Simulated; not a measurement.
A 107-atom cell of Al vacancy + Sn on the Al site in fcc Al, charge 0, off equilibrium (a step of a relaxation). All values below come from PBE, PAW (plane waves to 420 eV). 4×4×4 shifted k-points, no spin polarisation. The relaxation began from host sites. No random moves were made, so the site's symmetry is held.

```
107
Lattice="12.126 0.000 0.000 0.000 12.126 0.000 0.000 0.000 12.126" Properties=species:S:1:pos:R:3 pbc="T T T"
Sn     0.000     2.021     2.021
Al     2.021     0.000     2.021
Al     2.021     2.021     0.000
Al     0.000     0.000     4.042
Al     0.000     2.021     6.063
Al     2.021     0.000     6.063
Al     2.021     2.021     4.042
Al     0.000     0.000     8.084
Al     0.000     2.021    10.105
Al     2.021     0.000    10.105
Al     2.021     2.021     8.084
Al     0.000     4.042     0.000
Al     0.000     6.063     2.021
Al     2.021     4.042     2.021
Al     2.021     6.063     0.000
Al     0.000     4.042     4.042
Al     0.000     6.063     6.063
Al     2.021     4.042     6.063
Al     2.021     6.063     4.042
Al     0.000     4.042     8.084
Al     0.000     6.063    10.105
Al     2.021     4.042    10.105
Al     2.021     6.063     8.084
Al     0.000     8.084     0.000
Al     0.000    10.105     2.021
Al     2.021     8.084     2.021
Al     2.021    10.105     0.000
Al     0.000     8.084     4.042
Al     0.000    10.105     6.063
Al     2.021     8.084     6.063
Al     2.021    10.105     4.042
Al     0.000     8.084     8.084
Al     0.000    10.105    10.105
Al     2.021     8.084    10.105
Al     2.021    10.105     8.084
Al     4.042     0.000     0.000
Al     4.042     2.021     2.021
Al     6.063     0.000     2.021
Al     6.063     2.021     0.000
Al     4.042     0.000     4.042
Al     4.042     2.021     6.063
Al     6.063     0.000     6.063
Al     6.063     2.021     4.042
Al     4.042     0.000     8.084
Al     4.042     2.021    10.105
Al     6.063     0.000    10.105
Al     6.063     2.021     8.084
Al     4.042     4.042     0.000
Al     4.042     6.063     2.021
Al     6.063     4.042     2.021
Al     6.063     6.063     0.000
Al     4.042     4.042     4.042
Al     4.042     6.063     6.063
Al     6.063     4.042     6.063
Al     6.063     6.063     4.042
Al     4.042     4.042     8.084
Al     4.042     6.063    10.105
Al     6.063     4.042    10.105
Al     6.063     6.063     8.084
Al     4.042     8.084     0.000
Al     4.042    10.105     2.021
Al     6.063     8.084     2.021
Al     6.063    10.105     0.000
Al     4.042     8.084     4.042
Al     4.042    10.105     6.063
Al     6.063     8.084     6.063
Al     6.063    10.105     4.042
Al     4.042     8.084     8.084
Al     4.042    10.105    10.105
Al     6.063     8.084    10.105
Al     6.063    10.105     8.084
Al     8.084     0.000     0.000
Al     8.084     2.021     2.021
Al    10.105     0.000     2.021
Al    10.105     2.021     0.000
Al     8.084     0.000     4.042
Al     8.084     2.021     6.063
Al    10.105     0.000     6.063
Al    10.105     2.021     4.042
Al     8.084     0.000     8.084
Al     8.084     2.021    10.105
Al    10.105     0.000    10.105
Al    10.105     2.021     8.084
Al     8.084     4.042     0.000
Al     8.084     6.063     2.021
Al    10.105     4.042     2.021
Al    10.105     6.063     0.000
Al     8.084     4.042     4.042
Al     8.084     6.063     6.063
Al    10.105     4.042     6.063
Al    10.105     6.063     4.042
Al     8.084     4.042     8.084
Al     8.084     6.063    10.105
Al    10.105     4.042    10.105
Al    10.105     6.063     8.084
Al     8.084     8.084     0.000
Al     8.084    10.105     2.021
Al    10.105     8.084     2.021
Al    10.105    10.105     0.000
Al     8.084     8.084     4.042
Al     8.084    10.105     6.063
Al    10.105     8.084     6.063
Al    10.105    10.105     4.042
Al     8.084     8.084     8.084
Al     8.084    10.105    10.105
Al    10.105     8.084    10.105
Al    10.105    10.105     8.084
```

Which atoms (counted from 1) feel the largest forces, and how much energy is released by the end of this relaxation?


| atom | Fx | Fy | Fz | size (eV/Å) |
|---|---|---|---|---|
| Sn1 | 0.00 | -0.60 | -0.60 | 0.85 |
| Al7 | 0.38 | 0.00 | 0.38 | 0.54 |
| Al14 | 0.38 | 0.38 | 0.00 | 0.54 |
| Al79 | -0.38 | 0.00 | 0.38 | 0.54 |
| Al86 | -0.38 | 0.38 | 0.00 | 0.54 |
Relaxation lowers the energy by 0.33 eV.
